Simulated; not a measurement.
DFT, PBE, plane waves, the program's default PAW files: Cs4Cu(SbCl6)2 (from the phase in space group 12, mp-2646918) (Cl12CuSb2Cs4), 19 atoms, spin-polarised from a ferromagnetic start (1 μB on Cu). Basis and mesh were picked for this test and aren't claimed converged.

* **cell**: 7.74, 7.74, 13.56 Å; 110.7, 110.7, 57.3°
* **task**: single point
* **k mesh**: 4×4×2
* **hamiltonian.xc**: pbe
* **kind of files**: paw
* **scf.occupations.method**: fermi_dirac
* **scf.occupations.width**: 0.05 eV
* **output.forces**: true
* **magnetization.spin_polarized**: true
* **binding of workers (--pin)**: off
* **k-point pools (--kpoint-pools)**: 1
* **memory maximum (--max-ram)**: 8GiB
* **accuracy**: medium (default)
* **basis.precision**: auto (default)
* **basis.xc_grid**: 2 (default)
* **scf.eigensolver.kind**: auto (default)
* **scf.mixing.algorithm**: auto (default)
* **scf.mixing.preconditioner**: auto (default)
* **scf.convergence.dr2_threshold**: 1e-07 (default)
* **scf.lower_state_search**: light (default)
* **k-points after symmetry (for each spin)**: 14
* **bands at the start**: 104
* **electrons**: 169
* **plane waves at Γ**: 12219
* **cutoff (eV)**: 420
* **FFT grid**: 54×54×96
* **symmetry operations**: 4

One run each. The counts of a restarted run leave out the earlier run.

All on 4 threads. Base settings, kept where nothing else is said: earlier_run = none (default) (scf.initial_density.chi_scale, scf.initial_density.normalization, checkpoint.read, checkpoint.density_extrapolation not set). The settings tried:
- checkpoint.read = first.ck, earlier_run = first_atom_moved_ang=0.3 orbitals_saved=false
- checkpoint.read = first.ck, earlier_run = first_atom_moved_ang=0.03 orbitals_saved=false
- checkpoint.read = first.ck, earlier_run = first_atom_moved_ang=0.1 orbitals_saved=false
- checkpoint.read = first.ck, earlier_run = first_atom_moved_ang=0.1 orbitals_saved=false, checkpoint.density_extrapolation = none
- scf.initial_density.chi_scale = 0, scf.initial_density.normalization = cell
- checkpoint.read = first.ck, earlier_run = first_atom_moved_ang=0 orbitals_saved=false scf.convergence.dr2_threshold=0.001
- scf.initial_density.chi_scale = 0.1
- checkpoint.read = first.ck, earlier_run = first_atom_moved_ang=0.1 orbitals_saved=false, checkpoint.density_extrapolation = follow_atoms
- the base settings
- checkpoint.read = first.ck, earlier_run = first_atom_moved_ang=0 orbitals_saved=false hamiltonian.xc=lda
- checkpoint.read = first.ck, earlier_run = first_atom_moved_ang=0.03 orbitals_saved=true, checkpoint.density_extrapolation = none

Question: Name the extremes by SCF iterations (all cycles of the run, searches included): fewest, most, and any that don't converge.

Answer: Fewest SCF iterations (all cycles of the run, searches included), with those close behind: checkpoint.read = first.ck, earlier_run = first_atom_moved_ang=0.03 orbitals_saved=false (8); checkpoint.read = first.ck, earlier_run = first_atom_moved_ang=0.1 orbitals_saved=false (8); checkpoint.read = first.ck, earlier_run = first_atom_moved_ang=0.1 orbitals_saved=false, checkpoint.density_extrapolation = follow_atoms (8); checkpoint.read = first.ck, earlier_run = first_atom_moved_ang=0 orbitals_saved=false scf.convergence.dr2_threshold=0.001 (9). Most among those that reach the base run's result: scf.initial_density.chi_scale = 0, scf.initial_density.normalization = cell (19); scf.initial_density.chi_scale = 0.1 (19); the base settings (19); checkpoint.read = first.ck, earlier_run = first_atom_moved_ang=0.1 orbitals_saved=false, checkpoint.density_extrapolation = none (16). All converged. Converged, but to another result than the base run: checkpoint.read = first.ck, earlier_run = first_atom_moved_ang=0 orbitals_saved=false hamiltonian.xc=lda (off by energy under 0.001 meV/atom, forces (largest component) 0.026 meV/Å, magnetization 0.043 μB/atom, absolute magnetization under 0.001 μB/atom).

```tsv
setting	SCF iterations (all cycles of the run, searches included)	applications of H to a band	end
checkpoint.read = first.ck, earlier_run = first_atom_moved_ang=0.03 orbitals_saved=false	8	66614	converged
checkpoint.read = first.ck, earlier_run = first_atom_moved_ang=0.1 orbitals_saved=false	8	62300	converged
checkpoint.read = first.ck, earlier_run = first_atom_moved_ang=0.1 orbitals_saved=false, checkpoint.density_extrapolation = follow_atoms	8	62320	converged
checkpoint.read = first.ck, earlier_run = first_atom_moved_ang=0 orbitals_saved=false scf.convergence.dr2_threshold=0.001	9	71115	converged
checkpoint.read = first.ck, earlier_run = first_atom_moved_ang=0.03 orbitals_saved=true, checkpoint.density_extrapolation = none	12	68979	converged
checkpoint.read = first.ck, earlier_run = first_atom_moved_ang=0.3 orbitals_saved=false	13	89490	converged
checkpoint.read = first.ck, earlier_run = first_atom_moved_ang=0.1 orbitals_saved=false, checkpoint.density_extrapolation = none	16	79233	converged
the base settings	19	112774	converged
scf.initial_density.chi_scale = 0.1	19	112774	converged
scf.initial_density.chi_scale = 0, scf.initial_density.normalization = cell	19	109077	converged
checkpoint.read = first.ck, earlier_run = first_atom_moved_ang=0 orbitals_saved=false hamiltonian.xc=lda	34	233191	other result
```

3 planned settings were not run, for want of time.

Keys are those of the program.
